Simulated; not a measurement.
**Phonon-limited transport in OsSi (Pm-3m)**

Given:

```yaml
crystal:
  lattice:
    - [2.93421, 0.00000, 0.00000]
    - [0.00000, 2.93421, 0.00000]
    - [0.00000, 0.00000, 2.93421]
  atoms:
    - { symbol: Si, position: [0.50000, 0.50000, 0.50000] }
    - { symbol: Os, position: [0.00000, 0.00000, 0.00000] }
```

The numbers are results of PBEsol, DFPT electron-phonon coupling, linearised Boltzmann equation (plane waves, PAW, scalar-relativistic), not measurements. How the cell was made: relaxed with this functional, without spin-orbit coupling.

```
Property                                                                                Value
----------------------------------------------------------------------------------  ---------
resistivity at 300 K                                                                4.7 μΩ·cm
electron mean free path at 300 K (weighted by the current that each state carries)      41 nm
electron-phonon coupling λ                                                              0.170
transport coupling λ_tr                                                                 0.157
logarithmic mean phonon energy                                                       16.4 meV
Drude plasma energy                                                                    5.9 eV
```

A metal at this level (no band gap). Only scattering by harmonic phonons is included (no impurities, grain boundaries, electron-electron scattering or thermal expansion). Spin-orbit coupling is left out, which matters with elements this heavy. Halving the electron mesh (28x28x28) moves the resistivity by up to 3 % at 300 K, the mean free path by up to 6 %, the coupling by up to 6 %. Smearing 0.20 eV; phonons on a 5x5x5 q mesh, which this run doesn't test and which matters most at low temperature.

Computed structure, not matched to a measured one here, so possibly hypothetical: OsSi (Pm-3m).
